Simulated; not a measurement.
fcc Al (1 1 1) on corundum (0 0 1), half a monolayer of H at both interfaces (film strained to the substrate, started from cuts of the bulks and a machine-learned relaxation)

A periodic stack without vacuum, fcc Al (1 1 1) on corundum (0 0 1), half a monolayer of H at both interfaces (film strained to the substrate, started from cuts of the bulks and a machine-learned relaxation): substrate slab Al24O36, film Al24H2 (one H at each interface: half a monolayer counted per corundum surface cell, but only one H per six Al atoms of a film plane), surface cells [[-1, 1], [-1, -1]] and [[-3, 3], [-1, -1]], film strained by -2.9 and -2.9 %, outermost planes Al/Al and Al/Al as cut, which need not be the usual terminations and can put a slab off its formula.

The start was prepared with a machine-learned potential, and the result is one local minimum, with the in-plane cell held and forces under 0.04 eV/Å; the film can end far from its bulk form.

Calculation: PBE (plane waves to 420 eV, PAW). Scalar-relativistic, without spin–orbit coupling; the runs are not spin-polarised; PBE gaps are too small against experiment. Its k-point mesh 3×6×1, Fermi–Dirac width 0.05 eV.

interface area: 40.1 Å²
period: 24.47 Å
gaps between the outermost atoms at the two interfaces, along the normal: 1.51 Å (Al to Al) and 1.58 Å (H of the film to Al of the substrate)
Al–Al contacts across the interfaces within 1.22 times the sum of covalent radii: 7, mean 2.78 Å
Al–O contacts across the interfaces within 1.22 times the sum of covalent radii: 3, mean 1.94 Å
Al–H contacts across the interfaces within 1.22 times the sum of covalent radii: 1, mean 1.74 Å

```yaml
crystal:
  lattice:
    - [8.32803, 0.00388, -0.12718]
    - [0.00213, 4.80027, 0.28560]
    - [1.00084, 3.51077, 24.71439]
  atoms:
    - { symbol: Al, position: [0.46820, 0.59776, 0.10602] }
    - { symbol: Al, position: [0.96904, 0.08400, 0.10472] }
    - { symbol: Al, position: [0.29211, 0.13625, 0.03425] }
    - { symbol: Al, position: [0.81234, 0.65571, 0.03985] }
    - { symbol: Al, position: [0.63754, 0.09823, 0.09147] }
    - { symbol: Al, position: [0.13710, 0.59176, 0.09439] }
    - { symbol: Al, position: [0.29469, 0.01069, 0.18028] }
    - { symbol: Al, position: [0.79518, 0.50947, 0.17965] }
    - { symbol: O, position: [0.12874, 0.29693, 0.05915] }
    - { symbol: O, position: [0.62951, 0.79275, 0.05815] }
    - { symbol: O, position: [0.48151, 0.30974, 0.04389] }
    - { symbol: O, position: [0.98188, 0.81523, 0.05903] }
    - { symbol: O, position: [0.47665, 0.89935, 0.14413] }
    - { symbol: O, position: [0.97788, 0.38465, 0.14668] }
    - { symbol: O, position: [0.78573, 0.89244, 0.14587] }
    - { symbol: O, position: [0.29106, 0.39016, 0.14557] }
    - { symbol: O, position: [0.62747, 0.35526, 0.14375] }
    - { symbol: O, position: [0.13089, 0.84961, 0.14718] }
    - { symbol: O, position: [0.81071, 0.28598, 0.05665] }
    - { symbol: O, position: [0.31198, 0.77479, 0.05868] }
    - { symbol: Al, position: [0.28708, 0.89700, 0.28977] }
    - { symbol: Al, position: [0.78678, 0.39827, 0.28940] }
    - { symbol: Al, position: [0.62699, 0.98930, 0.19964] }
    - { symbol: Al, position: [0.12651, 0.49047, 0.20086] }
    - { symbol: Al, position: [0.45512, 0.41758, 0.26889] }
    - { symbol: Al, position: [0.95453, 0.91967, 0.26871] }
    - { symbol: Al, position: [0.61547, 0.82680, 0.35783] }
    - { symbol: Al, position: [0.11517, 0.32580, 0.35818] }
    - { symbol: O, position: [0.44513, 0.10417, 0.23526] }
    - { symbol: O, position: [0.94361, 0.60507, 0.23567] }
    - { symbol: O, position: [0.29137, 0.64722, 0.23543] }
    - { symbol: O, position: [0.78933, 0.14864, 0.23487] }
    - { symbol: O, position: [0.29798, 0.20984, 0.32415] }
    - { symbol: O, position: [0.79753, 0.71060, 0.32377] }
    - { symbol: O, position: [0.60417, 0.20898, 0.32455] }
    - { symbol: O, position: [0.10424, 0.70792, 0.32482] }
    - { symbol: O, position: [0.45105, 0.66698, 0.32471] }
    - { symbol: O, position: [0.95071, 0.16704, 0.32453] }
    - { symbol: O, position: [0.13875, 0.10773, 0.23561] }
    - { symbol: O, position: [0.63701, 0.60669, 0.23448] }
    - { symbol: Al, position: [0.60228, 0.72387, 0.46496] }
    - { symbol: Al, position: [0.10253, 0.22211, 0.46577] }
    - { symbol: Al, position: [0.44675, 0.30638, 0.37862] }
    - { symbol: Al, position: [0.94701, 0.80593, 0.37849] }
    - { symbol: Al, position: [0.27196, 0.72423, 0.45293] }
    - { symbol: Al, position: [0.77260, 0.22418, 0.45242] }
    - { symbol: Al, position: [0.43914, 0.17141, 0.52406] }
    - { symbol: Al, position: [0.94040, 0.67428, 0.52459] }
    - { symbol: O, position: [0.76388, 0.92053, 0.41404] }
    - { symbol: O, position: [0.26400, 0.41920, 0.41472] }
    - { symbol: O, position: [0.61332, 0.46395, 0.41399] }
    - { symbol: O, position: [0.11300, 0.96314, 0.41422] }
    - { symbol: O, position: [0.11048, 0.52135, 0.50046] }
    - { symbol: O, position: [0.61078, 0.02376, 0.49959] }
    - { symbol: O, position: [0.42871, 0.53657, 0.49992] }
    - { symbol: O, position: [0.92809, 0.03738, 0.49977] }
    - { symbol: O, position: [0.25708, 0.99274, 0.51106] }
    - { symbol: O, position: [0.75699, 0.49939, 0.51025] }
    - { symbol: O, position: [0.45164, 0.92586, 0.41369] }
    - { symbol: O, position: [0.95201, 0.42586, 0.41373] }
    - { symbol: Al, position: [0.55632, 0.79669, 0.62625] }
    - { symbol: Al, position: [0.22439, 0.82670, 0.59026] }
    - { symbol: Al, position: [0.39241, 0.29341, 0.62735] }
    - { symbol: Al, position: [0.89242, 0.75710, 0.62953] }
    - { symbol: Al, position: [0.06996, 0.26784, 0.63096] }
    - { symbol: Al, position: [0.70376, 0.35842, 0.58612] }
    - { symbol: Al, position: [0.54953, 0.33744, 0.72251] }
    - { symbol: Al, position: [0.21994, 0.33068, 0.73251] }
    - { symbol: Al, position: [0.37740, 0.83996, 0.71902] }
    - { symbol: Al, position: [0.88316, 0.32897, 0.72291] }
    - { symbol: Al, position: [0.04900, 0.83238, 0.72561] }
    - { symbol: Al, position: [0.71450, 0.83671, 0.72321] }
    - { symbol: Al, position: [0.52885, 0.89838, 0.81854] }
    - { symbol: Al, position: [0.20213, 0.88807, 0.82658] }
    - { symbol: Al, position: [0.37046, 0.38174, 0.83874] }
    - { symbol: Al, position: [0.86161, 0.88771, 0.82819] }
    - { symbol: Al, position: [0.03248, 0.39335, 0.82241] }
    - { symbol: Al, position: [0.69664, 0.39684, 0.81921] }
    - { symbol: Al, position: [0.51999, 0.42880, 0.96711] }
    - { symbol: Al, position: [0.18427, 0.45342, 0.93027] }
    - { symbol: Al, position: [0.34713, 0.95450, 0.93240] }
    - { symbol: Al, position: [0.83744, 0.45409, 0.92040] }
    - { symbol: Al, position: [0.01717, 0.96001, 0.92328] }
    - { symbol: Al, position: [0.66675, 0.97129, 0.92047] }
    - { symbol: H, position: [0.88098, 0.15418, 0.59855] }
    - { symbol: H, position: [0.83494, 0.78190, 0.96963] }
```
